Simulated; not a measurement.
## Energy of hypothetical AlP in the h-BN structure (space group No. 194) less that of zinc-blende AlP, by level of theory

No measured value is used here. The h-BN-type cell keeps its space group but relaxes to closely spaced layers, with each atom five-coordinate, and is denser than zinc blende; it isn't a van der Waals solid like BN.

```csv
level (code),value (meV/atom)
PBE,278
PBEsol,…
PBE-D3(BJ),266
```

Question: Some entries are withheld; supply them.

Answer: 
- PBEsol, value (meV/atom): 255

Each level is taken at its own relaxed cell. The program's density-functional and Hartree–Fock values are scalar-relativistic unless marked +SOC, with PAW data made under PBE.
